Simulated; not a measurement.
An input (PBE (plane waves to 420 eV, PAW, without spin-orbit coupling)):

Input:
```yaml
crystal:
  lattice:
    - [3.3179438028, 0, 0.056736839]
    - [-1.6589719014, 2.8734236216, -0.0283684195]
    - [0.0886805607, 0, 5.1859977037]
  atoms:
    - { symbol: Sc, position: [0.6666666667, 0.3333333333, 0.75] }
    - { symbol: Sc, position: [0.3333333333, 0.6666666667, 0.25] }
basis: { ecutwfc: 420, ecutrho_ratio: 4, xc_grid: 2, fft_grid_basis: typed }
kpoints: { mp_grid: { grid: [20, 20, 11] } }
hamiltonian:
  xc: pbe
  dispersion: none
  pseudopotentials: { kind: paw }
scf: { occupations: { method: fermi_dirac, width: 0.1 }, convergence: { dr2_threshold: 0.0000000002 } }
relax: { f_tol: 0.005, max_steps: 50 }
output: { forces: true, stress: true }
checkpoint: { write: state.ck, write_every: 1000 }
```

Question: Which symmetry and how many k-points will the program report, and about how many plane waves at Γ?

Answer: Space group C2/c (ITA 15) with 4 operations, k-points 1161 of 4400, and 973 plane waves at Γ.

The cells carry an imposed strain or load. No phonon test of stability was made. All final runs are without spin polarisation. The cell was made from Sc in the hcp (Mg type) structure (space group P6_3/mmc, No. 194) by this change: tensor shear ε_xz = +1.71 %.
